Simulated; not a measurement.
Start from SnSe in the GeS type structure (space group Pnma, No. 62).

```
SnSe
1.0
   11.23008     0.00000     0.00000
    0.00000     4.11174     0.00000
    0.00000     0.00000     4.23722
Sn Se
4 4
Direct
  0.61668   0.75000   0.57229
  0.88332   0.25000   0.07229
  0.38332   0.25000   0.42771
  0.11668   0.75000   0.92771
  0.35902   0.75000   0.98071
  0.14098   0.25000   0.48071
  0.64098   0.25000   0.01929
  0.85902   0.75000   0.51929
```

Levels (PAW): PBEsol-D3(BJ) (420 eV, no spin-orbit coupling); r2SCAN (500 eV, no SOC); HSE06 (420 eV, no spin-orbit coupling).

One geometry, relaxed with PBEsol-D3(BJ), under each level:

```tsv
level	band gap	lowest conduction level above the VBM at special points
PBEsol-D3(BJ)	0.21 eV	Γ 0.22 eV; Y 0.65 eV; U 0.94 eV; Z 0.98 eV
r2SCAN	___	___
HSE06	0.53 eV	Γ 0.53 eV; Y 1.02 eV; U 1.27 eV
```

Problem. Give the withheld r2SCAN results.

Solution. 
- r2SCAN, band gap: 0.34 eV
- r2SCAN, lowest conduction level above the VBM at special points: Γ 0.34 eV; Y 0.88 eV; U 1.10 eV; Z 1.06 eV

Single points use the geometry relaxed with PBEsol-D3(BJ). HSE06 was sampled on its mesh, a few special points and the semilocal edge points, so its gap is an upper bound. Whether these cells are dynamically stable was not tested. The D3 term's C6 switches between coordination references near this geometry, which can add small steps to energies. The gap is open at all three levels, but its size depends on the level of theory and on the geometry. r2SCAN finds this cell compressed, at a pressure of 4.8 GPa, and measured gaps of SnSe are wider than those here.
